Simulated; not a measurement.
Given:

```xyz
2
Lattice="3.8214 0.0000 0.0000 1.9107 3.3095 0.0000 1.9107 -1.1032 3.1619" Properties=species:S:1:pos:R:3 pbc="T T T"
Mg     0.0000     0.0000     0.0000
Se     1.9107     1.1032     1.5809
```

No spin polarisation.

All numbers come from plane-wave PAW DFT at the PBEsol level (unnamed code 420 eV), scalar-relativistic without spin-orbit coupling. k-mesh 10×10×10 (Γ-centred); smearing 0.05 eV (Fermi–Dirac).

Q: Predict the band gap, smallest direct gap, space group and in-plane stress.

A: 
- Band gap = 1.75 eV
- Smallest direct gap = 2.54 eV
- Space group = R-3m (No. 166)
- Mean in-plane stress (compression positive) = +1.2 GPa

The cells carry an imposed strain or load. No phonon test of stability was made. The cell was made from MgSe in the rock salt structure (space group Fm-3m, No. 225) by this change: biaxial strain −0.83 %, plane normal [111], relaxed out of plane.
